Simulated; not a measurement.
For Pt (Im-3m, No. 229, 1 atoms in the cell; start mp-2646979; another form than the element's usual one), LDA (PAW) gives:

| Quantity | Result |
|---|---|
| equilibrium lattice constant a | 3.102 Å |
| bulk modulus | 296 GPa |
| cohesive energy | 7.00 eV/atom |

Q: What does r²SCAN (PAW) give for the same quantities?

A: 
- lattice constant a: 3.140 Å (grows by 1.2 %)
- bulk modulus: 259 GPa (shrinks by 12 %)
- cohesive energy: 5.59 eV/atom (falls by 1.41 eV/atom)

Changes are worked out from the printed values.

Unless a cell is named, each level is at its own relaxed cell (LDA 14.92, r²SCAN 15.48 Å³/atom).

Levels without +SOC leave out spin–orbit coupling, which shifts energies and cells of such heavy elements.

The crystal itself was run without spin with LDA, r²SCAN; a magnetic state was not tried in these runs.

Caveats: the bulk modulus is −V dP/dV from two relaxed cells at ±2 % in volume (LDA, r²SCAN); the relaxation could not lower the start's symmetry, so the cell can be a saddle point above a distorted one (LDA, r²SCAN). The program's density-functional and Hartree–Fock values are scalar-relativistic unless marked +SOC, with PAW data made under PBE.

A start named mp-… is a Materials Project structure, which need not be a measured phase.
